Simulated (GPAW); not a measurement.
GPAW run on TiZn (P4mm, 2 atoms in the cell): self-consistent single point

Level of theory: GPAW with PBEsol, LCAO dzp, GPAW PAW datasets PBEsol (made by gpaw-setup).

This input was run:

```python
from ase import Atoms
from gpaw import GPAW

atoms = Atoms(['Ti', 'Zn'],
              cell=[[3.133121, 0.000000, 0.000000],
                    [0.000000, 3.133121, 0.000000],
                    [0.000000, 0.000000, 3.133121]],
              scaled_positions=[[0.500000, 0.500000, 0.515959],
                                [0.000000, 0.000000, 0.000000]],
              pbc=True)

calc = GPAW(mode='lcao',
            h=0.18,
            basis='dzp',
            xc='PBEsol',
            kpts=(5, 5, 5),
            occupations={'name': 'methfessel-paxton', 'width': 0.1, 'order': 0},
            convergence={'density': 1e-05},
            symmetry={'symmorphic': False, 'tolerance': 0.0005},
            maxiter=120,
            txt='-')

atoms.calc = calc

energy = atoms.get_potential_energy()
print('Energy (eV):', round(energy, 6))
forces = atoms.get_forces()
print('Forces (eV/Ang):')
print(forces.round(5))
```

Output (repeated stretches shortened):

```
Input parameters:
  basis: dzp
  convergence: {density: 1e-05}
  h: 0.18
  kpts: [5 5 5]
  maxiter: 120
  mode: lcao
  occupations: {name: methfessel-paxton,
                order: 0,
                width: 0.1}
  symmetry: {symmorphic: False,
             tolerance: 0.0005}
  xc: PBEsol

species:
  Ti:
    name: Titanium
    Z: 22.0
    valence: 12
    core: 10
    charge: 0.0
    file: Ti.PBEsol.gz

    # LCAO basis set for Ti:
    #   Name: dzp
    #   File: Ti.dzp.basis.gz
    #   Number of radial functions: 11
    #   Number of spherical harmonics: 29
    #     l=0, rc=3.4375 Bohr: 3s-sz confined orbital
    #     l=0, rc=9.9062 Bohr: 4s-sz confined orbital
    #     l=1, rc=3.8906 Bohr: 3p-sz confined orbital
    #     l=1, rc=13.1094 Bohr: 4p-sz confined orbital
    #     l=2, rc=6.6250 Bohr: 3d-sz confined orbital
    #     l=0, rc=2.1406 Bohr: 3s-dz split-valence wave
    #     l=0, rc=6.0156 Bohr: 4s-dz split-valence wave
    #     l=1, rc=2.3125 Bohr: 3p-dz split-valence wave
    #     l=1, rc=8.1094 Bohr: 4p-dz split-valence wave
    #     l=2, rc=3.8594 Bohr: 3d-dz split-valence wave
    #     l=1, rc=9.9062 Bohr: p-type Gaussian polarization
    #   Number of RI-basis functions 0

  Zn:
    name: Zinc
    Z: 30.0
    valence: 12
    core: 18
    charge: 0.0
    file: Zn.PBEsol.gz

    # LCAO basis set for Zn:
    #   Name: dzp
    #   File: Zn.dzp.basis.gz
    #   Number of radial functions: 7
    #   Number of spherical harmonics: 21
    #     l=0, rc=8.1562 Bohr: 4s-sz confined orbital
    #     l=1, rc=12.4062 Bohr: 4p-sz confined orbital
    #     l=2, rc=4.3594 Bohr: 3d-sz confined orbital
    #     l=0, rc=4.7188 Bohr: 4s-dz split-valence wave
    #     l=1, rc=7.4844 Bohr: 4p-dz split-valence wave
    #     l=2, rc=2.8125 Bohr: 3d-dz split-valence wave
    #     l=1, rc=8.1562 Bohr: p-type Gaussian polarization
    #   Number of RI-basis functions 0

Reference energy: -72020.493258  # eV

Spin-paired calculation

Convergence criteria:
 Maximum [total energy] change in last 3 cyles: 0.0005 eV / valence electron
 Maximum integral of absolute [dens]ity change: 1e-05 electrons / valence electron
 Maximum integral of absolute [eigenst]ate change: 4e-08 eV^2 / valence electron
 Maximum number of scf [iter]ations: 120

Symmetries present (total): 8
Symmetries with fractional translations: 0
125 k-points: 5 x 5 x 5 Monkhorst-Pack grid
18 k-points in the irreducible part of the Brillouin zone
       k-points in crystal coordinates                weights
   0:     0.00000000    0.00000000    0.00000000          1/125
   1:     0.00000000    0.00000000    0.20000000          2/125
   2:     0.00000000    0.00000000    0.40000000          2/125
   [... 7 lines left out ...]
          ...
  17:     0.40000000    0.40000000    0.40000000          8/125

Wave functions: LCAO
  Diagonalizer: Serial LAPACK
  Atomic Correction: dense with blas
  Data-type: complex

Occupation numbers: Methfessel-Paxton:
  width: 0.1000  # eV
  order: 0

Eigensolver
   LCAO using direct dense diagonalizer

Densities:
  Coarse grid: 16*16*16 grid
  Fine grid: 32*32*32 grid
  Total Charge: 0.000000

Density mixing:
  Method: separate
  Backend: pulay
  Linear mixing parameter: 0.05
  old densities: 5
  Damping of long wavelength oscillations: 50

Hamiltonian:
  XC and Coulomb potentials evaluated on a 32*32*32 grid
  Interpolation: tri-quintic (5. degree polynomial)
  Poisson solver: FastPoissonSolver using
    Stencil: 6*3+1=19 point O(h^6) finite-difference Laplacian
    FFT axes: [np.int64(0), np.int64(1), np.int64(2)]
    FST axes: []

XC parameters: PBEsol with 2 nearest neighbor stencil

Number of atoms: 2
Number of atomic orbitals: 50
Number of bands in calculation: 19
Number of valence electrons: 24
Bands to converge: occupied

Density initialized from atomic densities
Positions:
   0 Ti     1.566561    1.566561    1.616562    ( 0.0000,  0.0000,  0.0000)
   1 Zn     0.000000    0.000000    0.000000    ( 0.0000,  0.0000,  0.0000)

Unit cell:
           periodic     x           y           z      points  spacing
  1. axis:    yes    3.133121    0.000000    0.000000    16     0.1958
  2. axis:    yes    0.000000    3.133121    0.000000    16     0.1958
  3. axis:    yes    0.000000    0.000000    3.133121    16     0.1958

  Lengths:   3.133121   3.133121   3.133121
  Angles:   90.000000  90.000000  90.000000

Effective grid spacing dv^(1/3) = 0.1958

     iter     time        total  log10-change:
                         energy   eigst   dens
iter:   1 --:--:--    -9.656154        c
iter:   2 --:--:--    -9.453484        c -1.30
iter:   3 --:--:--    -8.954161        c -1.35
iter:   4 --:--:--    -8.946674        c -1.81
iter:   5 --:--:--    -8.920857        c -1.96
iter:   6 --:--:--    -8.919002        c -2.85
iter:   7 --:--:--    -8.914868c       c -2.70
iter:   8 --:--:--    -8.911896c       c -2.92
iter:   9 --:--:--    -8.911872c       c -3.77
iter:  10 --:--:--    -8.911872c       c -4.01
iter:  11 --:--:--    -8.911868c       c -4.04
iter:  12 --:--:--    -8.911868c       c -4.97
iter:  13 --:--:--    -8.911867c       c -5.09c

Converged after 13 iterations.

Dipole moment: (-0.498070, -0.498070, -0.402308) |e|*Ang

Energy contributions relative to reference atoms: (reference = -72020.493258)

Kinetic:         -8.176307
Potential:       +9.115181
External:        +0.000000
XC:             -10.054757
Entropy (-ST):   -0.000017
Local:           +0.204024
SIC:             +0.000000
--------------------------
Free energy:     -8.911876
Extrapolated:    -8.911867

Showing only first 2 kpts
 Kpt  Band  Eigenvalues  Occupancy
  0    10      7.34323    2.00000
  0    11      7.35030    2.00000
  0    12     10.08236    0.00000
  0    13     10.08236    0.00000

  1    10      7.09356    2.00000
  1    11      7.39586    2.00000
  1    12      9.37342    0.00000
  1    13      9.37342    0.00000

Fermi level: 7.95633

Gap: 0.518 eV
Transition (v -> c):
  (s=0, k=10, n=11, [0.40, 0.00, 0.20]) -> (s=0, k=15, n=12, [0.40, 0.40, 0.00])
Direct/indirect transitions are different
Direct gap: 0.600 eV
Transition at: (s=0, k=12, n=11, [0.40, 0.20, 0.00])
Energy (eV): -8.911867

Forces in eV/Ang:
  0 Ti    0.00000    0.00000   -0.24708
  1 Zn    0.00000    0.00000    0.25130
```

The run converged in 13 iterations. The printed gap of 0.518 eV is no real band gap: TiZn is a metal, and the coarse 5 x 5 x 5 mesh misses the k-points where bands cross the Fermi level.

The starting cell comes from a database of computed structures (which also holds hypothetical and non-ambient phases and stackings), without a prior relaxation at this level. Its lattice was rescaled by up to half a per cent. One atom was moved a little off its site on purpose. Values carry the incompleteness of an atom-centred basis.

Cost on one core of a shared machine: roughly 5 min.
